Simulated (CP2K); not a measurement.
Worked example: self-consistent single point of AlN (P6_3mc, 4 atoms in the cell) in CP2K.

Method: LDA (Pade form), GPW, DZVP-MOLOPT-SR-GTH basis, GTH-PADE potentials (GTH_POTENTIALS) in CP2K.

```
CELL_PARAMETERS angstrom
      3.09324     0.00000     0.00000
     -1.54662     2.67882     0.00000
      0.00000     0.00000     4.96027
ATOMIC_POSITIONS crystal
  Al 0.66667 0.33333 0.49929
  Al 0.33333 0.66667 0.99929
  N  0.66667 0.33333 0.88071
  N  0.33333 0.66667 0.38071
```

Reference input (self-consistent single point, DFT PBE, GPW, DZVP-MOLOPT-SR-GTH basis, GTH-PBE potentials (GTH_POTENTIALS)): CUTOFF = 400 Ry; REL_CUTOFF = 60 Ry; SMEAR/METHOD = FERMI_DIRAC; ELECTRONIC_TEMPERATURE = 232.09 K; KPOINTS/SCHEME = MONKHORST-PACK 6 6 4; GAMMA_CENTERED = T; XC_FUNCTIONAL = PBE; Al/BASIS_SET = DZVP-MOLOPT-SR-GTH-q3; Al/POTENTIAL = GTH-PBE-q3; N/BASIS_SET = DZVP-MOLOPT-SR-GTH-q5; N/POTENTIAL = GTH-PBE-q5; METHOD = GPW. This run's input differs from it in these lines:

```diff
@@ -44,3 +44,3 @@
     &XC
-      &XC_FUNCTIONAL PBE
+      &XC_FUNCTIONAL PADE
       &END XC_FUNCTIONAL
@@ -77,3 +77,3 @@
       BASIS_SET DZVP-MOLOPT-SR-GTH-q3
-      POTENTIAL GTH-PBE-q3
+      POTENTIAL GTH-PADE-q3
     &END KIND
@@ -81,3 +81,3 @@
       BASIS_SET DZVP-MOLOPT-SR-GTH-q5
-      POTENTIAL GTH-PBE-q5
+      POTENTIAL GTH-PADE-q5
     &END KIND
```

Log, with long lists cut:

```
 SCF WAVEFUNCTION OPTIMIZATION

  Step     Update method      Time    Convergence         Total energy    Change
     1 NoMix/Diag. 0.20E+00      -     1.65649064       -24.5809862801 -2.46E+01
     2 Broy./Diag. 0.20E+00      -     0.12754175       -21.3812564279  3.20E+00
     3 Broy./Diag. 0.20E+00      -     0.20631200       -23.1084524605 -1.73E+00
     4 Broy./Diag. 0.20E+00      -     0.00844450       -24.4830507677 -1.37E+00
     5 Broy./Diag. 0.20E+00      -     0.01052678       -24.2787652090  2.04E-01
     6 Broy./Diag. 0.20E+00      -     0.00044921       -24.3105711891 -3.18E-02
   [... 2 lines left out ...]
     9 Broy./Diag. 0.20E+00      -     0.00009629       -24.3233752868 -1.83E-03
    10 Broy./Diag. 0.20E+00      -     0.00000412       -24.3234769187 -1.02E-04
    11 Broy./Diag. 0.20E+00      -     0.00000580       -24.3235088936 -3.20E-05
    12 Broy./Diag. 0.20E+00      -     0.00000020       -24.3235151835 -6.29E-06
  *** SCF run converged in    12 steps ***

  Overlap energy of the core charge distribution:               0.00000000097600
  Self energy of the core charge distribution:                -60.05886998032717
  Core Hamiltonian energy:                                     17.18185857449014
  Hartree energy:                                              25.40411876986308
  Exchange-correlation energy:                                 -6.85062254853493
  Electronic entropic energy:                                  -0.00000000000000
  Fermi energy:                                                 0.26601866352553

  Total energy:                                               -24.32351518353288
  Total energy (extrapolated to T->0):                        -24.32351518353288

   [... lines left out ...]

 STRESS| Analytical stress tensor [bar]
 STRESS|                        x                   y                   z
 STRESS|      x       -2.60562707353E+04   1.85074786426E+00   9.30185159014E-07
 STRESS|      y        1.85074786426E+00  -2.60535220485E+04  -1.68774943128E-01
 STRESS|      z        9.30185159014E-07  -1.68774943128E-01  -2.33878782972E+04
 STRESS| 1/3 Trace                                            -2.51658903603E+04
```

The run converged in 12 iterations. Against the reference run the pressure goes from 6.62 to -2.52 GPa and the gap on the mesh goes from 4.478 to 4.465 eV.

The starting cell comes from a database of computed structures (which also holds hypothetical and non-ambient phases and stackings), without a prior relaxation at this level. Its lattice was rescaled by a random factor within 2.5 % of one. Values carry the incompleteness of an atom-centred basis.

Cost on one core of a shared machine: roughly 70 s.
